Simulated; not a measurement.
Here is the system:

```xyz
2
Lattice="3.3268 0.0000 0.0000 0.0000 3.3268 0.0000 1.6634 -1.6634 2.4875" Properties=species:S:1:pos:R:3 pbc="T T T"
P      0.0000     0.0000     0.0000
Mo     1.6634     1.6634     0.0000
```

No spin polarisation.

The values are results of an electronic-structure code, PBEsol, PAW, cutoff 420 eV, scalar-relativistic without spin-orbit coupling, not measurements. k-mesh 16×16×16 (Γ-centred); smearing 0.05 eV (Fermi–Dirac).

**Question.** Predict the space group and pressure.

**Answer.** 
```json
{
 "space_group": "I4/mmm (No. 139)",
 "pressure": "17.5 GPa"
}
```

The pressure is the mean of the three normal stresses, which are far from equal: 26.2 GPa along x and y and about 0 along z. The cell is hypothetical rock-salt MoP compressed by 4% in the xy plane, with its height relaxed; real MoP is hexagonal (WC type).

For a metal this mesh is rough: anisotropic stresses are uncertain by several tenths of a GPa, and small strain energies follow. Relaxations keep the symmetry of their start, so a distortion to a lower symmetry or another phase is not found.
